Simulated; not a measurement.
The parent structure is MgSe in the rock salt structure (space group Fm-3m, No. 225; a = 5.472 Å).

Structures relaxed with Kohn–Sham DFT with the r2SCAN functional, run with PAW and 500 eV plane waves, spin-orbit coupling left out.

Base:

Simulated powder pattern, Mo Kα, λ = 0.71073 Å (kinematic, ideal powder, no thermal factors, no anomalous dispersion; the 10 strongest lines at most, above 2 %, up to 2θ = 40°):

```tsv
2θ (°)	I/Imax (%)	hkl
12.92	50	(111)
14.93	100	(200)
21.17	77	(220)
24.88	26	(311)
26.00	28	(222)
30.11	13	(400)
32.89	11	(331)
33.77	37	(420)
37.10	27	(422)
39.44	8.7	(333)
```

After one change:

Simulated powder pattern, Mo Kα, λ = 0.71073 Å (kinematic, ideal powder, no thermal factors, no anomalous dispersion; the 10 strongest lines at most, above 2 %, up to 2θ = 40°):

| 2θ (°) | I/Imax (%) |
|---|---|
| 13.25 | 100 |
| 15.44 | 28 |
| 15.86 | 88 |
| 16.25 | 22 |
| 18.08 | 58 |
| 21.00 | 26 |
| 21.31 | 26 |
| 22.51 | 35 |
| 26.20 | 33 |
| 29.02 | 31 |

Problem. Which of these changes matches the shifts?
A) x(Pt) = 0.25, 8 atoms, P4/mmm
B) x(Pt) = 0.5, 8 atoms, P4/nmm
C) x(Pt) = 0.25, 8 atoms, I4/mmm
D) x(Pt) = 0.75, 8 atoms, Pm-3m

Solution. B, x(Pt) = 0.5, 8 atoms, P4/nmm. Its volume per atom is 19.14 Å³ against 20.48 Å³, and its space group is P4/nmm (No. 129).

Each cell is one ordered arrangement of few atoms, which overstates ordering effects compared with a random alloy. Whether these cells are dynamically stable was not tested. The final runs are not spin-polarised.
